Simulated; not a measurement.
## A computed series for AlWB: alloy series

The parent structure is AlWB (space group Cmcm, No. 63; a = 3.1940 Å, b = 13.9143 Å, c = 3.1006 Å).

The other end (x = 1) is AlOsB (space group Cmcm, No. 63; a hypothetical phase, not in the database extracts checked): 11.15 Å³/atom, gap zero; this end may not be an ambient phase.

Os replaces a fraction x of W; each row is one arrangement (x, atoms in the cell, starting space group or random), fully relaxed.

Computed with PBEsol (PAW; 420 eV plane waves; no SOC).

```csv
Os fraction x,volume per atom (Å³/atom)
0,11.483
"0.25 (Amm2, 12 atoms)",11.403
"0.5 (P-1, 12 atoms)",?
"0.75 (Pmm2, 12 atoms)",11.248
1,11.152
```

**Question.** Fit V(x) = (1 − x) V(0) + x V(1) − b x(1 − x) with the ends held (b = 0 is Vegard's rule) to the rows shown and predict the withheld row.

**Answer.** Least squares on the printed values gives b = -0.04 Å³/atom, against 11.317 Å³/atom from the straight line alone (largest residual 0.005 Å³/atom); this predicts 11.328 Å³/atom, and the run gives 11.266 Å³/atom, 0.062 lower.

Each cell is one ordered arrangement of few atoms, which overstates ordering effects compared with a random alloy. Whether these cells are dynamically stable was not tested. The final runs are not spin-polarised.
